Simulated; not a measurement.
# (SrSe)7/(BaS)7 rock salt (110) superlattice on SrSe

A (110) superlattice of 7 layers of SrSe and 7 of BaS (both in the rock salt type), in-plane lattice that of SrSe; the cell holds Sr7Se7Ba7S7.

Computed with PBE (plane waves to 420 eV, PAW). No spin–orbit coupling; PBE gaps are too small against experiment. Its k-point mesh 6×4×1, Fermi–Dirac width 0.01 eV.

period: 31.76 Å
in-plane lattice vector: 4.450 Å
PBE gap of the superlattice over the mesh and listed points off it: 1.86 eV

```
CELL_PARAMETERS angstrom
      4.45038     0.00000     0.00000
      0.00000     6.29374     0.00000
      0.00000     0.00000    31.75558
ATOMIC_POSITIONS crystal
  Sr 0.00000 0.00000 0.99831
  Se 0.00000 0.50000 0.00135
  Sr 0.50000 0.50000 0.07059
  Se 0.50000 0.00000 0.06901
  Sr 0.00000 0.00000 0.13962
  Se 0.00000 0.50000 0.14028
  Sr 0.50000 0.50000 0.21004
  Se 0.50000 0.00000 0.21004
  Sr 0.00000 0.00000 0.28045
  Se 0.00000 0.50000 0.27979
  Sr 0.50000 0.50000 0.34948
  Se 0.50000 0.00000 0.35106
  Sr 0.00000 0.00000 0.42176
  Se 0.00000 0.50000 0.41872
  Ba 0.50000 0.50000 0.49326
  S  0.50000 0.00000 0.49028
  Ba 0.00000 0.00000 0.56388
  S  0.00000 0.50000 0.56543
  Ba 0.50000 0.50000 0.63761
  S  0.50000 0.00000 0.63695
  Ba 0.00000 0.00000 0.71004
  S  0.00000 0.50000 0.71004
  Ba 0.50000 0.50000 0.78246
  S  0.50000 0.00000 0.78312
  Ba 0.00000 0.00000 0.85619
  S  0.00000 0.50000 0.85464
  Ba 0.50000 0.50000 0.92681
  S  0.50000 0.00000 0.92979
```
